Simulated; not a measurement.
A geometry from early in the relaxation of a constructed model of the (100) surface of fcc Rh, a pseudomorphic layer of Ti in the host's stacking (bottom of the slab: a bare face, its two planes held).

```xyz
7
Lattice="2.7082 0.0000 0.0000 0.0000 2.7082 0.0000 0.0000 0.0000 28.5000" Properties=species:S:1:pos:R:3 pbc="T T T"
Rh     1.3541     1.3541     8.2183
Rh     0.0000     0.0000    10.1333
Rh     1.3541     1.3541    12.0465
Rh     0.0000     0.0000    13.9852
Rh     1.3541     1.3541    15.9414
Rh     0.0000     0.0000    17.9041
Ti     1.3541     1.3541    20.0850
```

Set-up: 7 atoms, 12.1 Å thick at the start; mesh 14x14x1; 0.1 eV smearing; dipole correction on; one frame; symmetry of the start imposed; no spin, no spin-orbit, no U.

Q: Which of the free atoms feel forces over three tenths of the largest in PBE, and what are they? Held atoms (counted from 1): 1, 2.

A: 

```csv
atom,Fx (eV/Å),Fy,Fz
Ti7,0.00,0.00,-1.17
Rh6,0.00,0.00,0.70
```
